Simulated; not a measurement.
Starting geometry of a relaxation of a model of amorphous Si10Al16O44, as a machine-learned potential (CHGNet) left it. It is a model cell: composition and starting density were chosen by hand, and all elements were melted together.

```xyz
70
Lattice="9.9043 0.0000 0.0000 0.0000 9.9043 0.0000 0.0000 0.0000 9.9043" Properties=species:S:1:pos:R:3 pbc="T T T"
Si     0.2672     4.3960     8.3424
Si     0.5321     0.2281     8.4950
Si     5.4461     5.6522     2.2813
Si     9.7374     5.4246     2.5834
Si     6.3873     8.5631     9.2369
Si     2.7960     5.4195     6.8322
Si     5.5073     1.3681     8.1740
Si     2.0654     9.0556     2.3839
Si     1.1664     3.2779     1.1500
Si     9.1872     7.4603     8.4091
Al     8.1289     2.3371     9.3158
Al     4.8254     8.8292     1.9614
Al     1.5476     7.2600     4.6114
Al     2.2341     2.1605     3.5982
Al     9.7808     9.6178     3.1421
Al     4.5081     2.9645     5.7517
Al     7.8082     5.6241     0.1829
Al     6.9648     0.4361     2.0110
Al     7.3059     3.9718     7.1072
Al     3.1017     1.1389     0.3174
Al     7.2347     4.2583     4.3323
Al     8.2211     2.9427     1.9975
Al     5.1270     2.5505     2.8668
Al     5.2233     5.8727     8.8957
Al     0.2475     4.3453     5.1970
Al     9.4201     9.0266     6.0421
O      6.3204     8.9976     0.9340
O      5.1539     7.6228     8.8866
O      6.8485     2.7983     3.2511
O      2.5413     2.3923     1.5847
O      8.1558     0.1257     3.2061
O      8.9516     3.4258     7.9353
O      0.0068     2.3037     1.7228
O      1.6239     0.5044     3.3384
O      5.2853     0.6223     2.6083
O      0.4634     8.4705     8.8076
O      6.7717     5.2640     8.2414
O      6.1455     3.6807     5.7160
O      1.1404     3.0383     4.5541
O      4.6545     4.2037     2.2959
O      3.4600     4.3282     5.8887
O      0.1954     8.5024     4.5592
O      8.2566     3.9175     0.4391
O      9.1423     0.9368     9.0948
O      6.7275     2.4949     8.1620
O      4.6178     1.6049     6.8529
O      0.6076     8.7925     1.7685
O      2.3648     6.8043     6.0806
O      3.2486     9.4562     1.2916
O      1.2104     3.6659     9.4469
O      0.4236     0.2997     6.8453
O      1.1463     4.7285     6.9713
O      4.7735     7.1429     2.3271
O      1.9235     0.7858     9.0501
O      6.5345     5.6295     3.4890
O      7.3641     1.7177     0.9464
O      8.4550     4.4740     5.7060
O      1.1662     4.7465     1.8745
O      7.7981     7.6224     9.3036
O      8.7641     7.6684     6.8618
O      8.8289     4.1976     3.2106
O      6.3935     9.8472     8.2429
O      3.6150     5.5061     8.2315
O      6.0482     5.6566     0.6838
O      3.9168     2.2997     4.1579
O      8.8290     6.2977     1.5971
O      4.6392     1.4701     9.5447
O      2.6023     7.9405     3.4036
O      0.4983     5.8830     4.1056
O      9.5408     5.8785     8.8350
```

The numbers are results of PBE, scalar-relativistic without spin-orbit coupling (plane waves to 420 eV, PAW), not measurements. Sampling: the zone centre alone; Fermi-Dirac width 0.02 eV; no spin polarisation. The cell may change its volume and shape.

Bonds are counted up to Si-Si 2.60 Å, Si-Al 2.55 Å, Si-O 1.96 Å, Al-Al 2.66 Å, Al-O 2.36 Å, O-O 1.58 Å. Two cations that share two anions don't count as bonded, nor two that share one unless they lie closer than Si-Si 2.38 Å, Si-Al 2.48 Å, Al-Al 2.59 Å.

Task: What does the relaxation do?

Result: The energy falls by 15 meV/atom in 19 steps, and the largest force component goes from 0.52 to 0.008 eV/Å. The run converged. The volume changes by -0.1 %, to 970.9 Å³ (the energy change holds a step of up to some meV/atom where a fresh plane-wave basis is taken at the new cell). Stress components of up to 0.0 GPa stay. Mean coordination at one set of cut-offs (metal atoms count anions alone where O, N, F or Cl are present): Si 4.00 to 4.00, Al 4.31 to 4.44, O 2.48 to 2.52.

Task: Which 12 atoms move most, and how (Å, apart from the cell's own change and a common shift)?

Result: 
```tsv
atom	dx	dy	dz
Al15	0.23	0.44	-0.16
O51	-0.34	0.18	0.05
O34	0.31	-0.07	0.10
O33	0.02	-0.21	0.23
O53	-0.08	-0.08	-0.25
O48	-0.22	0.04	0.15
O46	-0.11	0.23	0.08
O31	0.19	0.18	0.01
O42	0.16	0.20	-0.04
O68	-0.01	-0.24	-0.01
O47	0.08	0.22	-0.02
Si7	-0.11	0.15	0.11
```
